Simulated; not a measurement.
```
SnO2
1.0
    4.76909     0.00000     0.00000
    0.00000     4.76909     0.00000
    0.00000     0.00000     3.21208
Sn O
2 4
Direct
  0.50000   0.50000   0.50000
  0.00000   0.00000   0.00000
  0.19372   0.80628   0.50000
  0.80628   0.19372   0.50000
  0.69372   0.69372   0.00000
  0.30628   0.30628   0.00000
```

Levels: band masses from PBEsol with spin-orbit coupling, rigid bands; dielectric response from LDA.

**Question.** How strongly do carriers couple to polar optical modes here, and what mobility does that allow at 300 K?

**Answer.** electrons: mass 0.190 mₑ, α = 0.87, about 600 cm²/(V·s) by the iterated Boltzmann equation for weak coupling; holes: mass 1.55 mₑ, α = 2.5, intermediate coupling to a stiff mode, where neither simple mobility formula holds (ε∞ 4.5, static ε 12.0, LO 65 meV).

Model: isotropic Fröhlich coupling of one parabolic band to one effective longitudinal optical (LO) phonon, from the dielectric constants and phonon modes at the zone centre, chosen so that α equals the sum over the polar modes. Acoustic, nonpolar, intervalley and impurity scattering are left out, and they lower the mobility further; with several valleys or bands the averaged mass is a rough stand-in. Semilocal functionals tend to overestimate ε∞, which makes α low and the mobility high.
